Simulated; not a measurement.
**Defect calculation: V_Si+Sn_Si in silicon**

All values below come from PBE, PAW (plane waves to 420 eV). Cell: 64 sites, 2×2×2; final energies on a 2×2×2 shifted mesh. Sites at the start: the Si site; Si 2.37 Å away. Finite-size correction: monopole term and site-potential alignment. Dielectric constants: PBE linear response of the host. Host gap at this level: 0.61 eV. Finite-size and sampling errors can reach tenths of an eV here. PBE's gap is too narrow. Spin–orbit coupling is left out. Each state is the lowest found from its start.

Formation energies E_f are given with the Fermi level at the valence-band maximum. Chemical conditions: host crystal and elements as references (Δμ(Si) = 0.00 eV, Δμ(Sn) = 0.00 eV; Sn taken from its element, since no compound that bounds it was computed at this level; only phases computed here count, gases as isolated molecules at 0 K). Reference phases: Si: silicon, Sn: beta tin.

```csv
charge,moment (μB),largest move off a lattice site (Å),image correction with alignment (eV),"E_f, host crystal and elements as references (eV)",above the lowest spin state (eV)
+1†,fractional,1.18,0.05,–,0.00
0†,0.0,1.18,0.00,2.85,0.00
0†,not spin-polarised,1.18,0.00,2.85,0.00
−1†,quenched,1.18,0.16,–,0.00
−1†,quenched,1.18,0.16,–,0.00
−2†,not spin-polarised,1.18,0.52,–,0.00
```

† Not settled in this cell, so no level is given: charge +1: fractional moment, a level filled in part, carriers not clearly localised, level within 0.1 eV of a band edge or past it; charge 0: a level filled in part, carriers not clearly localised; charge −1: a level filled in part, carriers not clearly localised; charge −2: carriers not clearly localised, level within 0.1 eV of a band edge or past it.

Starting moments that weren't kept: charge +1 began with 1 μB and ended with 0.5; charge 0 began with 2 μB and ended with 0.0; charge −1 began with 3 μB and ended with 0.0; charge −1 began with 1 μB and ended with 0.0. With levels filled in part, these final moments don't show the isolated defect's true spin, and the neutral E_f of 2.85 eV belongs to such a partly filled state, not to a settled singlet or triplet.

Flagged in the runs: a doubtful potential alignment, a strain field that reaches the edge of the cell.

All states together cost around 110 core-minutes (rough).
